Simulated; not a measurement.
The (100) (indexed on the two-atom tetragonal cell) surface of TiAl in its 1x1 cell (cut with top plane Al, bottom plane Ti), outermost plane spacing 1.41 Å in the ideal cut

Method: PBE (plane waves to 420 eV, PAW).

Set-up: 8 atoms, Al4Ti4, 9.9 Å thick at the start (thin: gaps and levels are the slab's own); mesh 13x9x1; 0.1 eV smearing; dipole correction on; all atoms relaxed; symmetry of the start imposed; no spin, no spin-orbit, no U.

```yaml
surface energy (mean of two unlike faces): 2.00 J/m²
surface energy before relaxation (mean of two unlike faces): 2.05 J/m²
work_function_of_the_top_face: 4.13 eV
energy_released_by_relaxation: 0.072 eV
cost: about 3 core-minutes (a rough figure)
```
